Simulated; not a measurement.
**Sn under a change: Sn → Pb**

Consider Sn (space group I4_1/amd, No. 141; a = 5.886 Å, c = 3.184 Å).

Now apply this change: every Sn is replaced by Pb; the structure is relaxed again.

Level of theory: r2SCAN (plane waves to 500 eV, PAW, scalar-relativistic without spin-orbit coupling). Γ-centred 16×16×16 mesh, Fermi–Dirac width 0.05 eV, for the changed cell.

```
quantity                                     base             changed        shift
-----------------------------  ------------------  ------------------  -----------
density                                7.15 g/cm³         10.71 g/cm³  +3.56 g/cm³
lattice parameter a                      588.6 pm            621.0 pm     +32.4 pm
c/a ratio                                   0.541               0.537       -0.004
space group                    I4_1/amd (No. 141)  I4_1/amd (No. 141)            –
shortest interatomic distance            304.9 pm            321.5 pm     +16.6 pm
band gap                                     zero                zero            –
```

No phonon test of stability was made. As relaxed here, Pb is a hypothetical phase, not in the database extracts checked.

The program is an electronic-structure code.
